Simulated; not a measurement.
A geometry from early in the relaxation of a constructed model of the (100) surface of fcc Ag, a layer of Al in place of the second plane (bottom of the slab: a bare face, its two planes held).

```xyz
6
Lattice="2.9334 0.0000 0.0000 0.0000 2.9334 0.0000 0.0000 0.0000 26.5000" Properties=species:S:1:pos:R:3 pbc="T T T"
Ag     1.4667     1.4667     8.2085
Ag     0.0000     0.0000    10.2827
Ag     1.4667     1.4667    12.3569
Ag     0.0000     0.0000    14.4311
Al     1.4667     1.4667    16.3613
Ag     0.0000     0.0000    18.2915
```

Slab: 6 atoms, 10.1 Å thick at the start (thin: gaps and levels are the slab's own); k 13x13x1, smearing 0.1 eV, dipole-corrected; one frame; held to the start's symmetry, so lower structures may exist; no spin, no spin-orbit, no U.

Question: Which of the free atoms feel forces over three tenths of the largest in PBE run with an electronic-structure code, and what are they? Held atoms (counted from 1): 1, 2.

Answer: 

```tsv
atom	Fx (eV/Å)	Fy	Fz
Ag4	0.00	0.00	0.35
Ag6	0.00	0.00	-0.35
Al5	0.00	0.00	0.11
```
